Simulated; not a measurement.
A run: Y with a change (strain tensor (xx, yy, zz, yz, xz, xy) = (−0.23, −0.11, −0.10, +1.24, +0.83, +0.10) %); DFT with PBE, PAW potentials and a 420 eV plane-wave cutoff, no spin-orbit coupling, earlier PAW set.

Input:

Input:
```yaml
crystal:
  lattice:
    - [3.6439904032, 0.0036523909, 0.0303148445]
    - [-1.8188321383, 3.1577577408, 0.0240645627]
    - [0.0473351839, 0.0707176242, 5.6973311764]
  atoms:
    - { symbol: Y, position: [0.3333333333, 0.6666666667, 0.75] }
    - { symbol: Y, position: [0.6666666667, 0.3333333333, 0.25] }
basis: { ecutwfc: 420, ecutrho_ratio: 4, xc_grid: 2, fft_grid_basis: typed }
kpoints: { mp_grid: { grid: [18, 18, 10] } }
hamiltonian:
  xc: pbe
  dispersion: none
  pseudopotentials: { paw: { folder: ./paw }, kind: paw }
scf: { occupations: { method: fermi_dirac, width: 0.1 }, convergence: { dr2_threshold: 0.0000000002 } }
relax: { f_tol: 0.005, max_steps: 50 }
output: { forces: true, stress: true }
checkpoint: { write: state.ck, write_every: 1000 }
```

Output (explanatory and most iteration lines left out):

```
Relaxation: its limit of steps is 50 (relax.max_steps)
Pseudopotential: Y, paw, valence charge 11
Crystal: 2 atoms, lattice volume = 65.581 Å³
Basis set: ecut = 420 eV, 1265 PW (Γ), exchange–correlation on 50×50×80 points (8 copies of the dense FFT grid, shifted against one another)
Bands: 15, of which v1, the nominal top of the filled ones, is band 11 counted from 1 (10 counted from 0)
Symmetry: 2 space group operations
Space group: P-1 (ITA 2), of the structure as read, at distance tolerance 4.0e-5 Å
k-points: 1624 of 3240
Functional: x = pbe(κ = 0.804, μ = 0.2195149727645171), c = pbe(β = 0.06672455060314922)
SCF iter   1: F=—  HF=-7697.488064 eV  |F-HF|=—  |Δ(HF+E_count)|=         —  Δρ=1.37e-2  dr2=1.88e-1  ethr=3.10e-3  ⟨swp⟩=4.3  Hψ=106034  notcnv=0
SCF iter   2: F=—  HF=-7697.458571 eV  |F-HF|=—  |Δ(HF+E_count)|=   2.95e-2  Δρ=8.81e-3  dr2=7.78e-2  ethr=8.56e-4  ⟨swp⟩=1.6  Hψ=38933  notcnv=0
SCF 1 converged in 8 iterations: F = -7697.440727 eV  dr2 = 2.25e-11
relax step   1: F+E_penalty+E_count = -7697.44072658 eV  Δ(F+E_penalty+E_count) = +0.000e0 eV  max|allowed force component| = 1.450e-3 eV/Å  Δτ_max = 0.0000 Å  (8 SCF iters, accepted)
SCF converged after 8 iterations
Free energy (F): -7697.440727 eV
Internal energy: -7697.319153 eV  (E = F + TS)
E sigma→0 (E₀):  -7697.379940 eV
Entropy (-TS):   -0.121574 eV (-60.787 meV/atom)
Fermi energy:    9.392066 eV
--- Forces (eV/Å), atoms counted from 1 ---
  atom   1  Y      0.00145035    -0.00002395     0.00001347
  atom   2  Y     -0.00145035     0.00002395    -0.00001347
--- Stress (GPa, compression-positive) ---
        0.223969      -0.061290      -0.412094
       -0.061290       0.151309      -0.615789
       -0.412094      -0.615789       0.200160
  P = ⅓ Tr σ = 0.1918 GPa (1.918 kbar)
--- Relaxed structure (1 steps of the walk, 1 accepted, 0 SCFs on fresh bases) ---
  atoms:
    - { symbol: Y, position: [0.3333333333, 0.6666666667, 0.75] }
    - { symbol: Y, position: [0.6666666667, 0.33333333330000003, 0.25] }
```

No phonon test of stability was made. The final runs are not spin-polarised. The cell was made from Y in the hcp (Mg type) structure (space group P6_3/mmc, No. 194) by this change: strain tensor (xx, yy, zz, yz, xz, xy) = (−0.23, −0.11, −0.10, +1.24, +0.83, +0.10) %.
